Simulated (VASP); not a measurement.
# SnO2: transverse stress against strain

SnO2 (rutile, P4_2/mnm, 12.142 Å³/atom and stress up to 0.21 GPa in the relaxed cell, c along z) under a strain ε along c (axis z), the other axes held. r2SCAN in VASP (plane waves, PAW), 600 eV, 8×8×10 Γ-centred mesh, Gaussian smearing 0.05 eV; ions are relaxed, or left where forces stay under 0.02 eV/Å, within the symmetry of each cell. Stress is positive for a compressed cell.

Here s stands for strain and y for stress xx.

```csv
strain (%),stress xx (GPa)
-3.00,?
-2.50,3.91
-0.50,0.64
0.00,-0.12
0.50,-0.86
2.50,-3.64
```

Problem. Using a straight line, estimate the missing y at s = -3.00 from the other rows, showing the fit.

Solution. Means: s 0, y -0.014. About the means, the sum of products is -19.625 and the sum of squares of s is 13.000; the slope is their ratio. Least squares gives y = -0.014 - 1.5096·s. Residuals (row less fit): 0.150, -0.101, -0.106, -0.091, 0.148; standard error 0.157 (degrees of freedom: 3). The slope gives the elastic constant C13 = 151 ± 4 GPa (± standard error of the fit, which holds the terms cut off). At the withheld row, y = -0.014 - 1.5096 × (-3.0) = 4.515 GPa. The calculation gives 4.78 GPa, 0.265 GPa above the prediction (3.1 % of the range of y in the table). The row lies outside the fitted rows, so this is an extrapolation. From the scatter of the fitted rows alone, a prediction at this place has a standard error of 0.216 GPa, so the miss is 1.2 times that.

A polynomial of degree 2 through the 6 other runs of the series gives 4.78 there, so most of the miss is curvature that the fit leaves out. Rows are the converged runs of the series near zero and its far end, less any whose ions stayed unrelaxed beside relaxed ones; series whose fitted rows scatter by over a few per cent of the range, as at a crossing or softening among them, aren't shown in this form. Most that stay on the fit to the last digits aren't either.
